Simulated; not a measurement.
Coverage and cell size: Cl on 1x1 (10 Å²) and 2x2 (42 Å²) cells of the (001) surface of tetragonal WSi2 (cut with top plane Si), one adsorbate a cell. The slab has six atomic layers, the lower three fixed. Symmetry holds Cl over its starting site, so it relaxes only in height, and the bridge and over-W sites need not be local minima. Energies against ½ Cl2(g), without zero-point or thermal terms.

Calculation: PBE (plane waves to 420 eV, PAW).

```
site, area an adsorbate           atoms  E_ads (eV)  height (Å)  Δ work function (eV)                               rough cost
--------------------------------  -----  ----------  ----------  --------------------  ---------------------------------------
bridge Si-Si (span 3.2 Å), 10 Å²      7         ___        1.84                  0.87  about 2.8 core-minutes (a rough figure)
bridge Si-Si (span 3.2 Å), 42 Å²     25         ___        2.02                  0.34              very roughly 5 core-minutes
over W at depth 1.3 Å, 10 Å²          7       -1.08        1.59                  0.68           around 70 core-seconds (rough)
over W at depth 1.3 Å, 42 Å²         25       -1.58        1.47                   ___            very roughly 3.0 core-minutes
top Si, 10 Å²                         7         ___        2.06                  0.87           around 90 core-seconds (rough)
top Si, 42 Å²                        25       -2.19        2.13                  0.50                 roughly 2.8 core-minutes
```

**Question.** What belongs in the gaps?

**Answer.** 
- bridge Si-Si (span 3.2 Å), 10 Å², E_ads (eV): -1.31
- bridge Si-Si (span 3.2 Å), 42 Å², E_ads (eV): -1.45
- over W at depth 1.3 Å, 42 Å², Δ work function (eV): 0.14
- top Si, 10 Å², E_ads (eV): -2.01
